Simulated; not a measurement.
NiAs-type NiSb, treated with PBEsol (plane waves, PAW).

Total energies, extrapolated to zero smearing (they compare only within this program, potentials and cutoff):

Magnetic elements are taken in their magnetic phases.

```
system                   energy (eV/atom)
-----------------------  ----------------
NiAs-type NiSb, relaxed        -6106.8404
fcc Ni                         -5804.9745
rhombohedral A7 Sb             -6408.0860
```

Question: Work out the enthalpy of formation per atom.

Answer: ΔH_f ≈ ΔE = -6106.8404 − [1 × (-5804.9745) + 1 × (-6408.0860)]/2 = -0.310 eV/atom (0 K, no vibrations). The reference value is -0.34 eV/atom (measured, 298 K, no zero-point or thermal correction, sources range from -0.434 to -0.340; as tabulated in Zhang et al. (2018), doi:10.1038/s41524-018-0065-z), a difference of +0.030 eV/atom.

Spin–orbit coupling, which matters for such heavy atoms, is left out.

The PAW data were made under PBE.

The program is a first-principles code.
